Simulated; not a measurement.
**VN: isotropic strain −1.30 %**

Consider VN in the rock salt structure (space group Fm-3m, No. 225; a = 4.119 Å; ferromagnetic; relaxed with 0.1 eV smearing).

Perturbation: an isotropic linear strain of −1.30 %, atoms relaxed at fixed cell.

All numbers come from r2SCAN, without spin-orbit coupling, earlier PAW set. Settings: 24×24×24 k-points, 0.1 eV Fermi–Dirac smearing.

The volume per atom decreases by 0.34 Å³, from 8.74 Å³ to 8.40 Å³ and the space group is still Fm-3m (No. 225). The shortest interatomic distance falls by 0.027 Å (2.060 Å → 2.033 Å) and the energy rises by 8.3 meV/atom. The pressure goes from zero to 9.7 GPa and the band gap remains zero. The magnetic state becomes non-magnetic (base: ferromagnetic) and the largest site moment falls by 0.67 μB (0.67 μB → 0.00 μB).

Final structure:

```
CELL_PARAMETERS angstrom
      0.00000     2.03291     2.03291
      2.03291     0.00000     2.03291
      2.03291     2.03291     0.00000
ATOMIC_POSITIONS crystal
  N  0.00000 0.00000 0.00000
  V  0.50000 0.50000 0.50000
```

Other magnetic orders, which the real material may have, were not ruled out. Stability against distortions was not tested. Starting moments died away, wholly or in part, for isotropic strain −1.30 % and the base; another magnetic solution may exist.
